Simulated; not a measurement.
Start of a relaxation of Ga(N,As) alloy cell Ga16As3N13 (wurtzite start), prepared with a machine-learned potential:

```
CELL_PARAMETERS angstrom
      6.73719     0.01805    -0.00871
     -3.35297     5.80751     0.00000
     -0.01426    -0.00823    11.15695
ATOMIC_POSITIONS crystal
  Ga 0.16304 0.33152 0.00926
  Ga 0.17209 0.33604 0.45450
  Ga 0.16611 0.83305 0.00388
  Ga 0.23160 0.86580 0.46945
  Ga 0.67029 0.33342 0.00659
  Ga 0.64006 0.27833 0.50838
  Ga 0.67029 0.83687 0.00659
  Ga 0.64006 0.86173 0.50838
  Ga 0.33814 0.16919 0.23192
  Ga 0.36184 0.18678 0.78498
  Ga 0.33814 0.66896 0.23192
  Ga 0.36183 0.67506 0.78498
  Ga 0.83142 0.16571 0.24024
  Ga 0.79847 0.14923 0.77412
  Ga 0.83630 0.66815 0.22369
  Ga 0.78764 0.64382 0.77091
  N  0.16400 0.33200 0.18481
  As 0.15701 0.32850 0.67203
  N  0.17014 0.83507 0.17859
  As 0.15955 0.82978 0.68367
  N  0.66974 0.33235 0.17997
  N  0.66020 0.32479 0.70876
  N  0.66974 0.83739 0.17997
  N  0.66020 0.83541 0.70876
  N  0.34460 0.17706 0.40687
  N  0.33696 0.16969 0.96248
  N  0.34460 0.66754 0.40687
  N  0.33696 0.66727 0.96248
  N  0.83062 0.16531 0.41790
  N  0.83183 0.16592 0.95281
  As 0.82788 0.66394 0.44006
  N  0.82865 0.66433 0.95217
```

All values below come from PBE (plane waves to 420 eV, PAW). Spin–orbit coupling is left out. Its k-point mesh 4×4×2, Fermi–Dirac width 0.01 eV.

Held fixed: nothing of the cell; free forces relaxed under 0.03 eV/Å.

Q: What does it relax into, and how much energy is released?

A: The energy falls by 0.567 eV, and the end has space group Cm, which the start had and the run cannot lower.

```
CELL_PARAMETERS angstrom
      6.75252     0.04475    -0.00818
     -3.33750     5.78072     0.00000
     -0.01349    -0.00779    11.12629
ATOMIC_POSITIONS crystal
  Ga 0.16252 0.33126 0.00785
  Ga 0.16936 0.33468 0.46133
  Ga 0.16563 0.83282 0.00143
  Ga 0.21285 0.85642 0.46881
  Ga 0.66932 0.33218 0.00549
  Ga 0.64680 0.29387 0.51169
  Ga 0.66932 0.83715 0.00549
  Ga 0.64680 0.85293 0.51169
  Ga 0.34051 0.16946 0.23834
  Ga 0.36618 0.18452 0.78067
  Ga 0.34051 0.67105 0.23834
  Ga 0.36618 0.68166 0.78067
  Ga 0.82625 0.16312 0.24777
  Ga 0.80271 0.15136 0.76783
  Ga 0.83209 0.66605 0.22324
  Ga 0.79401 0.64700 0.76180
  N  0.16300 0.33150 0.18925
  As 0.16165 0.33083 0.67721
  N  0.16920 0.83460 0.17996
  As 0.16282 0.83141 0.68270
  N  0.66740 0.32897 0.18082
  N  0.65858 0.32301 0.70095
  N  0.66740 0.83842 0.18082
  N  0.65858 0.83558 0.70095
  N  0.34696 0.17543 0.41810
  N  0.33734 0.17105 0.95494
  N  0.34696 0.67154 0.41810
  N  0.33734 0.66629 0.95494
  N  0.82660 0.16330 0.43082
  N  0.83096 0.16548 0.94646
  As 0.82673 0.66336 0.43446
  N  0.82743 0.66371 0.94510
```
